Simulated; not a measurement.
Start of a relaxation of (ZnSe)4/(HgS)6 zinc blende (110) superlattice on ZnSe (HgS held in this type, which need not be the stable form):

```xyz
20
Lattice="4.0540 0.0000 0.0000 0.0000 5.7322 0.0000 0.0000 0.0000 21.2424" Properties=species:S:1:pos:R:3 pbc="T T T"
Zn     0.0000     0.0000     0.0000
Se     2.0270     1.4330     0.0000
Zn     2.0270     2.8661     2.0270
Se     0.0000     4.2991     2.0270
Zn     0.0000     0.0000     4.0540
Se     2.0270     1.4330     4.0540
Zn     2.0270     2.8661     6.0809
Se     0.0000     4.2991     6.0809
Hg     0.0000     0.0000     8.1890
S      2.0270     1.4330     8.1890
Hg     2.0270     2.8661    10.3780
S      0.0000     4.2991    10.3780
Hg     0.0000     0.0000    12.5671
S      2.0270     1.4330    12.5671
Hg     2.0270     2.8661    14.7562
S      0.0000     4.2991    14.7562
Hg     0.0000     0.0000    16.9453
S      2.0270     1.4330    16.9453
Hg     2.0270     2.8661    19.1343
S      0.0000     4.2991    19.1343
```

Calculation: PBE (plane waves to 420 eV, PAW). No spin–orbit coupling. Its k-point mesh 8×6×2, Fermi–Dirac width 0.01 eV.

Held fixed: cell quantities a, b, angles; free forces relaxed under 0.02 eV/Å.

Problem. What does it relax into, and how much energy is released?

Solution. The energy falls by 0.495 eV, and the end has space group Pmn2_1, which the start had and the run cannot lower.

```xyz
20
Lattice="4.0540 0.0000 0.0000 0.0000 5.7322 0.0000 0.0000 0.0000 21.2989" Properties=species:S:1:pos:R:3 pbc="T T T"
Zn     0.0000    -0.1098    -0.0375
Se     2.0270     1.3010     0.0772
Zn     2.0270     2.7623     2.0790
Se     0.0000     4.1867     2.0008
Zn     0.0000    -0.1038     4.0182
Se     2.0270     1.3207     4.0963
Zn     2.0270     2.7562     6.1347
Se     0.0000     4.1671     6.0199
Hg     0.0000    -0.0118     8.1796
S      2.0270     1.5729     8.1468
Hg     2.0270     2.8842    10.3537
S      0.0000     4.4505    10.4092
Hg     0.0000     0.0110    12.6269
S      2.0270     1.5825    12.5715
Hg     2.0270     2.8771    14.7692
S      0.0000     4.4485    14.8245
Hg     0.0000     0.0182    17.0423
S      2.0270     1.5845    16.9869
Hg     2.0270     2.8543    19.2164
S      0.0000     4.4390    19.2493
```
